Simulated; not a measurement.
Start of a relaxation of Ge/GaAs (001) superlattice on GaAs, mixed-anion interfaces in a 1x2 pattern:

```yaml
crystal:
  lattice:
    - [4.06417, 0.00000, 0.00000]
    - [0.00000, 8.12834, 0.00000]
    - [0.00000, 0.00000, 34.50150]
  atoms:
    - { symbol: As, position: [0.50000, 0.00000, 0.00000] }
    - { symbol: Ge, position: [0.50000, 0.50000, 0.00000] }
    - { symbol: Ge, position: [0.50000, 0.25000, 0.04173] }
    - { symbol: Ge, position: [0.50000, 0.75000, 0.04173] }
    - { symbol: Ge, position: [0.00000, 0.25000, 0.08346] }
    - { symbol: Ge, position: [0.00000, 0.75000, 0.08346] }
    - { symbol: Ge, position: [0.00000, 0.00000, 0.12518] }
    - { symbol: Ge, position: [0.00000, 0.50000, 0.12518] }
    - { symbol: Ge, position: [0.50000, 0.00000, 0.16691] }
    - { symbol: Ge, position: [0.50000, 0.50000, 0.16691] }
    - { symbol: Ge, position: [0.50000, 0.25000, 0.20864] }
    - { symbol: Ge, position: [0.50000, 0.75000, 0.20864] }
    - { symbol: Ge, position: [0.00000, 0.25000, 0.25037] }
    - { symbol: Ge, position: [0.00000, 0.75000, 0.25037] }
    - { symbol: Ge, position: [0.00000, 0.00000, 0.29210] }
    - { symbol: Ge, position: [0.00000, 0.50000, 0.29210] }
    - { symbol: Ge, position: [0.50000, 0.00000, 0.33383] }
    - { symbol: Ge, position: [0.50000, 0.50000, 0.33383] }
    - { symbol: Ge, position: [0.50000, 0.25000, 0.37555] }
    - { symbol: Ge, position: [0.50000, 0.75000, 0.37555] }
    - { symbol: Ge, position: [0.00000, 0.25000, 0.41728] }
    - { symbol: Ge, position: [0.00000, 0.75000, 0.41728] }
    - { symbol: Ge, position: [0.00000, 0.00000, 0.45901] }
    - { symbol: Ge, position: [0.00000, 0.50000, 0.45901] }
    - { symbol: As, position: [0.50000, 0.00000, 0.50074] }
    - { symbol: Ge, position: [0.50000, 0.50000, 0.50074] }
    - { symbol: Ga, position: [0.50000, 0.25000, 0.54234] }
    - { symbol: Ga, position: [0.50000, 0.75000, 0.54234] }
    - { symbol: As, position: [0.00000, 0.25000, 0.58395] }
    - { symbol: As, position: [0.00000, 0.75000, 0.58395] }
    - { symbol: Ga, position: [0.00000, 0.00000, 0.62555] }
    - { symbol: Ga, position: [0.00000, 0.50000, 0.62555] }
    - { symbol: As, position: [0.50000, 0.00000, 0.66716] }
    - { symbol: As, position: [0.50000, 0.50000, 0.66716] }
    - { symbol: Ga, position: [0.50000, 0.25000, 0.70876] }
    - { symbol: Ga, position: [0.50000, 0.75000, 0.70876] }
    - { symbol: As, position: [0.00000, 0.25000, 0.75037] }
    - { symbol: As, position: [0.00000, 0.75000, 0.75037] }
    - { symbol: Ga, position: [0.00000, 0.00000, 0.79197] }
    - { symbol: Ga, position: [0.00000, 0.50000, 0.79197] }
    - { symbol: As, position: [0.50000, 0.00000, 0.83358] }
    - { symbol: As, position: [0.50000, 0.50000, 0.83358] }
    - { symbol: Ga, position: [0.50000, 0.25000, 0.87518] }
    - { symbol: Ga, position: [0.50000, 0.75000, 0.87518] }
    - { symbol: As, position: [0.00000, 0.25000, 0.91679] }
    - { symbol: As, position: [0.00000, 0.75000, 0.91679] }
    - { symbol: Ga, position: [0.00000, 0.00000, 0.95839] }
    - { symbol: Ga, position: [0.00000, 0.50000, 0.95839] }
```

These are PBE (plane waves to 420 eV, PAW) values and carry that method's errors. Spin–orbit coupling is left out. Its k-point mesh 8×4×1, Fermi–Dirac width 0.01 eV.

Held fixed: cell quantities a, b, angles; free forces relaxed under 0.025 eV/Å.

### Question
What does it relax into, and how much energy is released?

### Answer
The energy falls by 0.121 eV, and the end has space group Pmm2, which the start had and the run cannot lower.

```yaml
crystal:
  lattice:
    - [4.06417, 0.00000, 0.00000]
    - [0.00000, 8.12834, 0.00000]
    - [0.00000, 0.00000, 34.58379]
  atoms:
    - { symbol: As, position: [0.50000, 0.00000, 0.00045] }
    - { symbol: Ge, position: [0.50000, 0.50000, 0.99844] }
    - { symbol: Ge, position: [0.50000, 0.25544, 0.04200] }
    - { symbol: Ge, position: [0.50000, 0.74456, 0.04200] }
    - { symbol: Ge, position: [0.00000, 0.24637, 0.08379] }
    - { symbol: Ge, position: [0.00000, 0.75363, 0.08379] }
    - { symbol: Ge, position: [0.00000, 0.00000, 0.12625] }
    - { symbol: Ge, position: [0.00000, 0.50000, 0.12451] }
    - { symbol: Ge, position: [0.50000, 0.00000, 0.16785] }
    - { symbol: Ge, position: [0.50000, 0.50000, 0.16656] }
    - { symbol: Ge, position: [0.50000, 0.25154, 0.20886] }
    - { symbol: Ge, position: [0.50000, 0.74846, 0.20886] }
    - { symbol: Ge, position: [0.00000, 0.25140, 0.25060] }
    - { symbol: Ge, position: [0.00000, 0.74860, 0.25060] }
    - { symbol: Ge, position: [0.00000, 0.00000, 0.29179] }
    - { symbol: Ge, position: [0.00000, 0.50000, 0.29275] }
    - { symbol: Ge, position: [0.50000, 0.00000, 0.33341] }
    - { symbol: Ge, position: [0.50000, 0.50000, 0.33454] }
    - { symbol: Ge, position: [0.50000, 0.24752, 0.37570] }
    - { symbol: Ge, position: [0.50000, 0.75248, 0.37570] }
    - { symbol: Ge, position: [0.00000, 0.25390, 0.41731] }
    - { symbol: Ge, position: [0.00000, 0.74610, 0.41731] }
    - { symbol: Ge, position: [0.00000, 0.00000, 0.45806] }
    - { symbol: Ge, position: [0.00000, 0.50000, 0.45973] }
    - { symbol: As, position: [0.50000, 0.00000, 0.50192] }
    - { symbol: Ge, position: [0.50000, 0.50000, 0.50056] }
    - { symbol: Ga, position: [0.50000, 0.25668, 0.54234] }
    - { symbol: Ga, position: [0.50000, 0.74332, 0.54234] }
    - { symbol: As, position: [0.00000, 0.24665, 0.58402] }
    - { symbol: As, position: [0.00000, 0.75335, 0.58402] }
    - { symbol: Ga, position: [0.00000, 0.00000, 0.62630] }
    - { symbol: Ga, position: [0.00000, 0.50000, 0.62483] }
    - { symbol: As, position: [0.50000, 0.00000, 0.66771] }
    - { symbol: As, position: [0.50000, 0.50000, 0.66660] }
    - { symbol: Ga, position: [0.50000, 0.25132, 0.70861] }
    - { symbol: Ga, position: [0.50000, 0.74868, 0.70861] }
    - { symbol: As, position: [0.00000, 0.25131, 0.75023] }
    - { symbol: As, position: [0.00000, 0.74869, 0.75023] }
    - { symbol: Ga, position: [0.00000, 0.00000, 0.79120] }
    - { symbol: Ga, position: [0.00000, 0.50000, 0.79210] }
    - { symbol: As, position: [0.50000, 0.00000, 0.83276] }
    - { symbol: As, position: [0.50000, 0.50000, 0.83388] }
    - { symbol: Ga, position: [0.50000, 0.24771, 0.87473] }
    - { symbol: Ga, position: [0.50000, 0.75229, 0.87473] }
    - { symbol: As, position: [0.00000, 0.25100, 0.91657] }
    - { symbol: As, position: [0.00000, 0.74900, 0.91657] }
    - { symbol: Ga, position: [0.00000, 0.00000, 0.95744] }
    - { symbol: Ga, position: [0.00000, 0.50000, 0.95857] }
```
